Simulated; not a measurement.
Subject: the energy of one form of TiC over another. The value is E(A) − E(B), in meV per atom.

A: TiC (CsCl type, Pm-3m), 2 atoms in the cell; this is a structure built by hand that this text hasn't matched to a measured one; spin state with PBE: run without spin, k-point mesh 12×12×12 on the run's own vectors.
```
CELL_PARAMETERS angstrom
      2.71023     0.00000     0.00000
      0.00000     2.71023     0.00000
      0.00000     0.00000     2.71023
ATOMIC_POSITIONS crystal
  Ti 0.00000 0.00000 0.00000
  C  0.50000 0.50000 0.50000
```

B: TiC (rock salt, Fm-3m), 2 atoms in the cell; spin state with PBE: run without spin, k-point mesh 14×14×14 on the run's own vectors.
```
CELL_PARAMETERS angstrom
      0.00000     2.16638     2.16638
      2.16638     0.00000     2.16638
      2.16638     2.16638     0.00000
ATOMIC_POSITIONS crystal
  Ti 0.00000 0.00000 0.00000
  C  0.50000 0.50000 0.50000
```

Plane-wave PAW calculations with the program, its default PAW set, cutoff 420 eV. The structures are at rest with PBE. Neutral cells; Fermi-Dirac smearing of at most 0.05 eV in the solids, energies taken to zero width. A dispersion term (D3(BJ), or D4 for r2SCAN) was computed beside these levels and is taken off wherever the name lacks it. No zero-point or thermal terms. No phonons were computed, so the higher form may be unstable once its symmetry is let go.

Question: What is the computed value (PBE)?

Answer: 1181 meV/atom for A less B, so TiC (rock salt, Fm-3m) (B) lies lower.
